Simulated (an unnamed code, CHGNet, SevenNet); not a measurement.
**MoSi2 (P6₂22, No. 180, 9 atoms in the cell; start mp-8938; a measured phase of this formula has another space group): properties by level of theory**

| level (code) | lattice parameter a (Å) | lattice parameter c (Å) |
|---|---|---|
| CHGNet 0.3.0 | (withheld) | 6.650 |
| CHGNet-r²SCAN | 4.581 | 6.573 |
| SevenNet-0 | 4.649 | (withheld) |
| PBEsol (unnamed code) | 4.574 | 6.566 |
| r²SCAN-D4 (unnamed code) | (withheld) | 6.560 |
| r²SCAN+rVV10 (unnamed code) | 4.577 | 6.569 |

Q: What belongs in the gaps?

A: 
- CHGNet 0.3.0, lattice parameter a (Å): 4.609
- SevenNet-0, lattice parameter c (Å): 6.519
- r²SCAN-D4 (unnamed code), lattice parameter a (Å): 4.569

Caveats: the relaxation could not lower the start's symmetry, so the cell can be a saddle point above a distorted one (CHGNet 0.3.0, CHGNet-r²SCAN, SevenNet-0, PBEsol, r²SCAN-D4). The unnamed code's density-functional and Hartree–Fock values are scalar-relativistic unless marked +SOC, with PAW data made under PBE.

The computed numbers hold no vibrational or temperature effects.

A start named mp-… is a Materials Project structure, which need not be a measured phase.
